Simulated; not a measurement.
Zinc-blende AlN (not the stable wurtzite phase) under load (space group I-4m2), the program with r2SCAN with spin-orbit coupling, rigid bands. Condition of this run: biaxial stress in (001) of -4.5 GPa (compression positive) (the target of the relaxation). Band gap 3.72 eV, N_c = 6.41e18 cm⁻³ and N_v = 6.42e19 cm⁻³ at 300 K, conductivity masses along y (a = (0.00, 2.23, 2.14) Å; b = (2.23, 0.00, 2.14) Å; c = (2.23, 2.23, 0.00) Å) of 0.354 mₑ (electrons) and 1.52 mₑ (holes). Take k_BT = 0.02585 eV.

Q: Find the intrinsic carrier density and the intrinsic Fermi level.

A: n_i = √(N_c N_v) exp(−E_g/2k_BT) = 2.03e19 × exp(−71.95) = 1.1e-12 cm⁻³. The level lies (k_BT/2) ln(N_v/N_c) = 30 meV from mid-gap (positive towards the conduction band). Each 0.1 eV added to the gap lowers n_i by a factor of 6.9.

Q: What thermal injection velocity √(2k_BT/πm) limits a ballistic channel along the direction named?

A: 9.04e6 cm/s for electrons and 4.36e6 cm/s for holes, a ratio of √(m_h/m_e) = 2.07, for dilute carriers.

Q: A film of it is 8 nm thick, with its normal along the direction named. Estimate the confinement energies in an infinite well.

A: ħ²π²/(2m t²) = 0.376 eV·nm²/(m/mₑ × t²) gives 16.6 meV for electrons and 3.87 meV for holes, so the gap would widen to about 3.74 eV. Finite barriers and nonparabolic bands lower this, and with several valleys or bands the heaviest mass along the normal sets the lowest level, not this average.

Rigid bands with the computed gap, which r2SCAN, like other semilocal functionals, tends to put too low, so that n_i comes out too high; masses take one relaxation time for all states. Geometry: cell and atoms relaxed with PBEsol.
